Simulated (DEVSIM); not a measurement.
System: TiN/SiO2/p-Ge capacitor, at 300 K.

```
layer (left to right)  material  thickness (nm)  Na (cm⁻³)
---------------------  --------  --------------  ---------
1                          SiO2            2.80          -
2                            Ge            9500     3.9e15
```

Metal gate on the left, work function 4.7 eV. Fixed charge at the semiconductor interface 1.8e11 cm⁻² (in units of +e); interface traps 1e12 cm⁻² eV⁻¹, uniform in energy, neutral level at 0.5 of the gap above the valence band.

This is a model device: material constants are rounded textbook-type values typed into the input, and sizes, dopings and lifetimes were drawn at random. Values at 300 K; Nc and Nv go as T^1.5, mobilities as T to minus their exponent, the gap by Varshni's rule with the affinity fixed.

| parameter | SiO2 | Ge |
|---|---|---|
| gap (eV) | 9 | 0.664 |
| affinity (eV) | 0.9 | 4 |
| permittivity | 3.9 | 16 |
| Nc (cm⁻³) | - | 1.04e19 |
| Nv (cm⁻³) | - | 6e18 |
| Varshni α (eV/K) | - | 0.000477 |
| Varshni β (K) | - | 235 |

DEVSIM, 1D Poisson equation in equilibrium, Boltzmann statistics, complete ionisation; no quantum confinement or tunnelling. Metal contacts follow the ideal Schottky-Mott rule: no Fermi-level pinning, no interface dipoles.

Base results: flat-band voltage (V) 0.18; capacitance of the dielectric stack (μF/cm²) 1.23; minimum of the low-frequency capacitance (μF/cm²) 0.183; threshold voltage (band bending 2φF) (V) 0.51.

**Question.** What follows from this one change: substrate doping 3.9e+15 → 7.8e+14 cm^-3?

**Answer.** flat-band voltage 0.18 → 0.23 V; capacitance of the dielectric stack little changed (1.23 μF/cm²); minimum of the low-frequency capacitance 0.183 → 0.166 μF/cm²; threshold voltage (band bending 2φF) 0.51 → 0.45 V.

**Question.** What follows from this one change: interface trap density 1e+12 → 3e+11 cm^-2 eV^-1?

**Answer.** flat-band voltage 0.18 → 0.20 V; capacitance of the dielectric stack little changed (1.23 μF/cm²); minimum of the low-frequency capacitance 0.183 → 0.0948 μF/cm²; threshold voltage (band bending 2φF) 0.51 → 0.50 V.

**Question.** What follows from this one change: fixed charge 1.8e+11 → -7.2e+11 cm^-2?

**Answer.** flat-band voltage 0.18 → 0.30 V; capacitance of the dielectric stack little changed (1.23 μF/cm²); minimum of the low-frequency capacitance little changed (0.182 μF/cm²); threshold voltage (band bending 2φF) 0.51 → 0.62 V.

**Question.** What follows from this one change: temperature 300 → 500 K?

**Answer.** flat-band voltage 0.18 → 0.37 V; capacitance of the dielectric stack little changed (1.23 μF/cm²); minimum of the low-frequency capacitance 0.183 → 0.416 μF/cm²; threshold voltage (band bending 2φF) 0.51 → 0.38 V.
